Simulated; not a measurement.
A structure of Be 21R (hcchhhc) (a stacking that need not occur in nature) off equilibrium:

```xyz
21
Lattice="2.2337 0.0000 0.0000 -1.1169 1.9345 0.0000 0.0000 0.0000 38.3004" Properties=species:S:1:pos:R:3 pbc="T T T"
Be     0.0000     0.0000     0.0000
Be     0.0000     2.5793     1.8238
Be     0.0000     1.2896     3.6477
Be     0.0000     0.0000     5.4715
Be     0.0000     1.2896     7.2953
Be     0.0000     0.0000     9.1191
Be     0.0000     1.2896    10.9430
Be     0.0000     2.5793    12.7668
Be     0.0000     1.2896    14.5906
Be     0.0000     0.0000    16.4145
Be     0.0000     2.5793    18.2383
Be     0.0000     0.0000    20.0621
Be     0.0000     2.5793    21.8860
Be     0.0000     0.0000    23.7098
Be     0.0000     1.2896    25.5336
Be     0.0000     0.0000    27.3574
Be     0.0000     2.5793    29.1813
Be     0.0000     1.2896    31.0051
Be     0.0000     2.5793    32.8289
Be     0.0000     1.2896    34.6528
Be     0.0000     2.5793    36.4766
```

Calculation: PBE (plane waves to 420 eV, PAW). Spin–orbit coupling is left out. Its k-point mesh 27×27×2, Fermi–Dirac width 0.1 eV.

**Question.** What forces act on the atoms (eV/Å, in the order given), and what is the pressure?

**Answer.** 
```
atom     Fx     Fy      Fz
----  -----  -----  ------
Be1   0.000  0.000  -0.005
Be2   0.000  0.000  -0.126
Be3   0.000  0.000   0.109
Be4   0.000  0.000   0.110
Be5   0.000  0.000  -0.003
Be6   0.000  0.000  -0.101
Be7   0.000  0.000   0.015
Be8   0.000  0.000  -0.005
Be9   0.000  0.000  -0.126
Be10  0.000  0.000   0.109
Be11  0.000  0.000   0.110
Be12  0.000  0.000  -0.003
Be13  0.000  0.000  -0.101
Be14  0.000  0.000   0.015
Be15  0.000  0.000  -0.005
Be16  0.000  0.000  -0.126
Be17  0.000  0.000   0.109
Be18  0.000  0.000   0.110
Be19  0.000  0.000  -0.003
Be20  0.000  0.000  -0.101
Be21  0.000  0.000   0.015
```

Pressure: 0.11 GPa.
